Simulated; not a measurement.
The parent structure is MoS2 in the 2H-MoS2 type structure (space group P6_3/mmc, No. 194; a = 3.109 Å, c = 11.709 Å; layered, stacked along the Cartesian z axis).

The change: full substitution S → Te; the structure is relaxed again.

Levels (PAW): PBEsol-D3(BJ) (420 eV, without spin-orbit coupling); r2SCAN (500 eV, no SOC); HSE06 (420 eV, no spin-orbit coupling).

One geometry, relaxed with PBEsol-D3(BJ), under each level:

```csv
level,band gap,lowest conduction level above the VBM at special points
PBEsol-D3(BJ),0.33 eV,K 0.54 eV; H 0.94 eV; M 1.20 eV; L 1.23 eV
r2SCAN,0.54 eV,K 0.76 eV; H 1.12 eV; M 1.37 eV; L 1.40 eV
HSE06,0.80 eV,K 1.03 eV; H 1.48 eV; M 1.77 eV; Γ 3.51 eV
```

Single points use the geometry relaxed with PBEsol-D3(BJ). HSE06 gaps are upper bounds (no full band path), and L was not computed with HSE06, so its row lists Γ instead. Spin-orbit coupling, missing from the scalar runs, can matter with Te. No phonon test of stability was made.
